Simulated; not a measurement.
Seebeck coefficient (μV/K, mean over directions) of p-type ZrPbO3 (Amm2) against carrier density, PBEsol with spin-orbit coupling, rigid bands. Computed gap 2.34 eV; densities at which minority carriers matter at this gap, or further valleys turn the trend, are left out. Conductivity mass 0.66 mₑ (harmonic mean over directions), N_v = 1.5e19 cm⁻³ at 300 K.

| hole density | 300 K | 500 K |
|---|---|---|
| 1e16 cm⁻³ | 842 | 928 |
| 1e17 cm⁻³ | [?] | 730 |
| 1e18 cm⁻³ | [?] | 532 |
| 3e18 cm⁻³ | 352 | 438 |
| 1e19 cm⁻³ | 252 | 337 |
| 3e19 cm⁻³ | 167 | 251 |
| 1e20 cm⁻³ | 96 | [?] |
| 3e20 cm⁻³ | 82 | 142 |
| 1e21 cm⁻³ | 77 | 116 |

### Question
What belongs in the gaps?

### Answer

- 1e17 cm⁻³, 300 K: 643
- 1e18 cm⁻³, 300 K: 445
- 1e20 cm⁻³, 500 K: 175

Rigid bands with a gap fixed in temperature, one relaxation time for all states, no polarons or phonon drag, and whether or not such doping can be reached.

Formula and space group known from diffraction (Crystallography Open Database), not checked to be the room-temperature form: ZrPbO3 (Amm2).
